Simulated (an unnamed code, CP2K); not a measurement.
A CP2K input for a self-consistent single point of SbPbBrO2 (I4mm, 5 atoms in the cell) (DFT LDA (Pade form), GPW, DZVP-MOLOPT-SR-GTH basis, GTH-PADE potentials (GTH_POTENTIALS)):

```
&GLOBAL
  PROJECT scf
  RUN_TYPE ENERGY_FORCE
  PRINT_LEVEL MEDIUM
&END GLOBAL
&FORCE_EVAL
  METHOD Quickstep
  STRESS_TENSOR ANALYTICAL
  &DFT
    BASIS_SET_FILE_NAME BASIS_MOLOPT
    POTENTIAL_FILE_NAME GTH_POTENTIALS
    &QS
      METHOD GPW
      EPS_DEFAULT 1E-10
    &END QS
    &MGRID
      CUTOFF 450
      REL_CUTOFF 50
      NGRIDS 5
    &END MGRID
    &SCF
      SCF_GUESS ATOMIC
      EPS_SCF 1E-6
      MAX_SCF 100
      ADDED_MOS 6
      &DIAGONALIZATION
        ALGORITHM STANDARD
      &END DIAGONALIZATION
      &MIXING
        METHOD BROYDEN_MIXING
        ALPHA 0.4
        NBUFFER 10
        BETA 1
      &END MIXING
    &END SCF
    &KPOINTS
      SCHEME MONKHORST-PACK 7 7 7
    &END KPOINTS
    &XC
      &XC_FUNCTIONAL PADE
      &END XC_FUNCTIONAL
    &END XC
    &PRINT
      &MO
        EIGENVALUES T
        OCCUPATION_NUMBERS T
        NDIGITS 8
        FILENAME mo
        &EACH
          QS_SCF 0
        &END EACH
        ADD_LAST NUMERIC
      &END MO
      &MULLIKEN ON
      &END MULLIKEN
    &END PRINT
  &END DFT
  &SUBSYS
    &CELL
      ABC 7.07097100 7.07097090 7.07097113
      ALPHA_BETA_GAMMA 147.71428450 147.71428708 46.30732310
      PERIODIC XYZ
    &END CELL
    &COORD
      SCALED
      Sb       0.32895000     0.32895000     0.00000000
      Pb       0.63881000     0.63881000     0.00000000
      Br       0.99801000     0.99801000     0.00000000
      O        0.75502000     0.25502000     0.50000000
      O        0.25502000     0.75502000     0.50000000
    &END COORD
    &KIND Sb
      BASIS_SET DZVP-MOLOPT-SR-GTH-q5
      POTENTIAL GTH-PADE-q5
    &END KIND
    &KIND Pb
      BASIS_SET DZVP-MOLOPT-SR-GTH-q4
      POTENTIAL GTH-PADE-q4
    &END KIND
    &KIND Br
      BASIS_SET DZVP-MOLOPT-SR-GTH-q7
      POTENTIAL GTH-PADE-q7
    &END KIND
    &KIND O
      BASIS_SET DZVP-MOLOPT-SR-GTH-q6
      POTENTIAL GTH-PADE-q6
    &END KIND
  &END SUBSYS
  &PRINT
    &FORCES ON
    &END FORCES
    &STRESS_TENSOR ON
    &END STRESS_TENSOR
  &END PRINT
&END FORCE_EVAL
```

Write the same calculation as an input for the unnamed code.

One input that does it (others would too):

Unnamed-code input:
```yaml
# SbPbBrO2
crystal:
  lattice:
    - [-1.965965, 1.965965, 6.501430]
    - [1.965965, -1.965965, 6.501430]
    - [1.965965, 1.965965, -6.501430]
  atoms:
    - { symbol: Sb, position: [0.328950, 0.328950, 0.000000] }
    - { symbol: Pb, position: [0.638810, 0.638810, 0.000000] }
    - { symbol: Br, position: [0.998010, 0.998010, 0.000000] }
    - { symbol: O, position: [0.755020, 0.255020, 0.500000] }
    - { symbol: O, position: [0.255020, 0.755020, 0.500000] }
kpoints:
  mp_grid:
    grid: [7, 7, 7]
hamiltonian:
  xc: lda
  pseudopotentials:
    paw: { folder: ./paw }
    kind: paw
scf:
  occupations:
    method: fixed
output:
  forces: true
  eigenvalues: true
  stress: true
```

Basis, cutoffs, solver keys and any potentials are the target program's own. This input uses DFT, LDA (PW92), plane waves, PAW files made with PBE. LDA parametrisations can differ slightly between programs.

The starting cell comes from a database of computed structures (which also holds hypothetical and non-ambient phases and stackings), without a prior relaxation at this level.
